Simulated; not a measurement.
Step 1 of the relaxation of Ru vacancy + Al vacancy in RuAl (Pm-3m), charge 0: positions (Å) and forces (eV/Å). These are PBE, PAW (plane waves to 420 eV) values and carry that method's errors. 4×4×4 shifted k-points, no spin polarisation. The relaxation began from host sites. No random moves were made, so the site's symmetry is held.

```
52
Lattice="9.0118 0.0000 0.0000 0.0000 9.0118 0.0000 0.0000 0.0000 9.0118" Properties=species:S:1:pos:R:3:forces:R:3 pbc="T T T"
Al     0.0000     0.0000     3.0039    0.0416    0.0416   -0.0858
Ru     1.5020     1.5020     4.5059    0.0027    0.0027   -0.0202
Al     0.0000     0.0000     6.0079   -0.0287   -0.0287    0.0970
Ru     1.5020     1.5020     7.5099   -0.3564   -0.3564    0.1542
Al     0.0000     3.0039     0.0000    0.0416   -0.0858    0.0416
Ru     1.5020     4.5059     1.5020    0.0027   -0.0202    0.0027
Al     0.0000     3.0039     3.0039    0.0628   -0.0840   -0.0840
Ru     1.5020     4.5059     4.5059   -0.0119   -0.1258   -0.1258
Al     0.0000     3.0039     6.0079   -0.0331    0.0687   -0.0412
Ru     1.5020     4.5059     7.5099    0.0572   -0.0608    0.1228
Al     0.0000     6.0079     0.0000   -0.0287    0.0970   -0.0287
Ru     1.5020     7.5099     1.5020   -0.3564    0.1542   -0.3564
Al     0.0000     6.0079     3.0039   -0.0331   -0.0412    0.0687
Ru     1.5020     7.5099     4.5059    0.0572    0.1228   -0.0608
Al     0.0000     6.0079     6.0079    0.0330   -0.0440   -0.0440
Ru     1.5020     7.5099     7.5099   -0.2225    0.3649    0.3649
Al     3.0039     0.0000     0.0000   -0.0858    0.0416    0.0416
Ru     4.5059     1.5020     1.5020   -0.0202    0.0027    0.0027
Al     3.0039     0.0000     3.0039   -0.0840    0.0628   -0.0840
Ru     4.5059     1.5020     4.5059   -0.1258   -0.0119   -0.1258
Al     3.0039     0.0000     6.0079    0.0687   -0.0331   -0.0412
Ru     4.5059     1.5020     7.5099   -0.0608    0.0572    0.1228
Al     3.0039     3.0039     0.0000   -0.0840   -0.0840    0.0628
Ru     4.5059     4.5059     1.5020   -0.1258   -0.1258   -0.0119
Al     3.0039     3.0039     3.0039   -0.0642   -0.0642   -0.0642
Ru     4.5059     4.5059     4.5059    0.0529    0.0529    0.0529
Al     3.0039     3.0039     6.0079   -0.0089   -0.0089    0.0504
Ru     4.5059     4.5059     7.5099    0.0454    0.0454   -0.0361
Al     3.0039     6.0079     0.0000    0.0687   -0.0412   -0.0331
Ru     4.5059     7.5099     1.5020   -0.0608    0.1228    0.0572
Al     3.0039     6.0079     3.0039   -0.0089    0.0504   -0.0089
Ru     4.5059     7.5099     4.5059    0.0454   -0.0361    0.0454
Al     3.0039     6.0079     6.0079   -0.0714    0.0171    0.0171
Ru     4.5059     7.5099     7.5099    0.0330   -0.0862   -0.0862
Al     6.0079     0.0000     0.0000    0.0970   -0.0287   -0.0287
Ru     7.5099     1.5020     1.5020    0.1542   -0.3564   -0.3564
Al     6.0079     0.0000     3.0039   -0.0412   -0.0331    0.0687
Ru     7.5099     1.5020     4.5059    0.1228    0.0572   -0.0608
Al     6.0079     0.0000     6.0079   -0.0440    0.0330   -0.0440
Ru     7.5099     1.5020     7.5099    0.3649   -0.2225    0.3649
Al     6.0079     3.0039     0.0000   -0.0412    0.0687   -0.0331
Ru     7.5099     4.5059     1.5020    0.1228   -0.0608    0.0572
Al     6.0079     3.0039     3.0039    0.0504   -0.0089   -0.0089
Ru     7.5099     4.5059     4.5059   -0.0361    0.0454    0.0454
Al     6.0079     3.0039     6.0079    0.0171   -0.0714    0.0171
Ru     7.5099     4.5059     7.5099   -0.0862    0.0330   -0.0862
Al     6.0079     6.0079     0.0000   -0.0440   -0.0440    0.0330
Ru     7.5099     7.5099     1.5020    0.3649    0.3649   -0.2225
Al     6.0079     6.0079     3.0039    0.0171    0.0171   -0.0714
Ru     7.5099     7.5099     4.5059   -0.0862   -0.0862    0.0330
Al     6.0079     6.0079     6.0079    0.0413    0.0413    0.0413
Ru     7.5099     7.5099     7.5099    0.2851    0.2851    0.2851
```

The cell's energy here lies 0.23 eV above the relaxed end, reached after 5 steps.
